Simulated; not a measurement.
A stack in vacuum: Ti-slab (√3×√3) on hBN (2×2), twisted by 30.0° (the planes next to the gap being B/N below and Ti above; layers strained to one cell); the local minimum reached from a spacing of 3.1 Å, and another start can end elsewhere.

Computed with PBE+D3(BJ) (plane waves to 420 eV, PAW). No spin–orbit coupling; the runs are not spin-polarised. Its k-point mesh 9×9×1, Fermi–Dirac width 0.05 eV. A dipole correction is on.

Problem. Predict its spacing, binding and band alignment.

Solution. The gap between facing atomic planes is 3.46 Å. The step of the vacuum level across the stack (top less bottom) is +1.04 eV. The in-plane strain of Ti-slab against the same thin slab relaxed alone is +0.6 %, the interaction energy of the frozen layers is -25.4 meV/Å² and the end of the close start of the same cell comes out as spacing 1.98 Å, energy -31.9 meV/Å² against this one. The interaction energy without the D3 term at this geometry comes out as +5.0 meV/Å², the work functions of the lower and upper faces is 3.44 and 4.48 eV and the electron and hole barriers of hBN, by shifting the isolated sheet's edges rigidly with the potential inside it is 2.15 and 2.52 eV. The work function of the free Ti-slab face is 4.48 eV and the electron barrier by the Schottky–Mott rule, from the layers frozen as in the stack comes out as 3.38 eV.
